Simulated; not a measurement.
Consider the following.

```xyz
8
Lattice="5.5253 0.0000 0.0000 0.0000 5.5253 0.0000 2.7626 -2.7626 5.4184" Properties=species:S:1:pos:R:3 pbc="T T T"
Ag     2.7626     0.0000     2.7092
Ag     0.0000     0.0000     0.0000
Ga     5.5253     2.7626     2.7092
Ga     2.7626     2.7626     0.0000
S      4.3119     1.3813     4.0638
S      6.7387    -1.3813     4.0638
S      1.3813     1.5492     1.3546
S      4.1440     3.9760     1.3546
```

No spin polarisation.

Calculations: PBEsol, without spin-orbit coupling. Settings: 8×8×8 k-points, 0.05 eV Fermi–Dirac smearing.

### Question
What space group does the calculation give?

### Answer
I-42d (No. 122).

### Question
Predict the band gap.

### Answer
0.94 eV.

### Question
Predict the hole mass.

### Answer
0.14 mₑ out of plane, 1.00 mₑ in plane (at Γ).

### Question
Estimate the pressure (mean of the normal stresses, compression positive).

### Answer
1.07 GPa.

The cells carry an imposed strain or load. Effective masses come from finite differences of ±0.01 Å⁻¹. Whether these cells are dynamically stable was not tested. The cell was made from GaAgS2 in the chalcopyrite structure (space group I-42d, No. 122) by this change: biaxial strain −2.23 %, plane normal [001], relaxed out of plane.
